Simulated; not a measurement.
Take SnO2 in the rutile structure (space group P4_2/mnm, No. 136; a = 4.828 Å, c = 3.238 Å) as the base. Axes: x, y, z lie along a, b, c of the conventional cell.

It is then changed as follows: biaxial strain −0.27 %, plane normal [001], relaxed out of plane (Cartesian); in-plane vectors clamped, the third vector and the atoms free.

Levels (PAW, earlier PAW set): PBE (420 eV, without spin-orbit coupling); PBE+SOC (420 eV, with spin-orbit coupling).

The geometry is relaxed with PBE.

PBE lowest conduction level above the VBM at special points: Γ 0.70 eV; X 3.92 eV; M 4.31 eV; A 4.40 eV
PBE width of the top valence band: 1.18 eV
PBE hole mass: 1.3, 1.3, 1.9 mₑ (at Γ)

### Question
How does going to PBE+SOC change the lowest conduction level above the VBM at special points, width of the top valence band and hole mass?

### Answer
The lowest conduction level above the VBM at special points changes from Γ 0.70 eV; X 3.92 eV; M 4.31 eV; A 4.40 eV to Γ 0.71 eV; X 3.92 eV; M 4.31 eV; A 4.40 eV; the width of the top valence band is still 1.18 eV; the hole mass (principal values) stays 1.3, 1.3, 1.9 mₑ (at Γ).

Single points use the geometry relaxed with PBE. Differences between runs with and without spin-orbit coupling are approximate. The levels and masses belong to the bands next to the band gap. Masses are band curvatures over ±0.01 Å⁻¹ around the edge. No phonon test of stability was made.
